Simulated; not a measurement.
Stackings of germanene on germanene

Shifts are of the upper layer in fractions of its own cell; each row is held in its registry by symmetry or ends near it. Only the atoms relax: the in-plane cell is held at 4.02 Å, so the energies leave out any gain from letting each stack find its own lattice constant. The vacuum step is the top level less the bottom one. A sheet's rear Ge are those buckled away from the other sheet. Sheets (germanene a predicted or substrate-bound sheet, here free).

Values marked by level come from PBE+D3(BJ) (plane waves to 420 eV, PAW); PBE (plane waves to 420 eV, PAW); r2SCAN (plane waves to 500 eV, PAW). Geometries and values that name no level are of the first. Spin–orbit coupling is left out. A dipole correction is on.

```
registry and contact                                                      space group  spacing (Å)  energy over the lowest (meV/Å²)  vacuum step (eV)
------------------------------------------------------------------------  -----------  -----------  -------------------------------  ----------------
antiparallel, no shift; facing Ge atop Ge                                       P-6m2         2.61                             20.5              0.00
antiparallel, shifted by (1/3,2/3); facing Ge over hollow and rear Ge            P3m1         2.46                             12.7             -0.37
parallel, no shift; facing Ge over other sheet's rear Ge                        P-3m1         1.88                              0.0              0.00
parallel, shifted by (1/3,2/3); facing Ge atop Ge                               P-3m1         2.64                              3.5              0.00
parallel, shifted by (2/3,1/3); facing atoms over hollows or bridges            P-3m1         2.82                             27.2              0.00
```
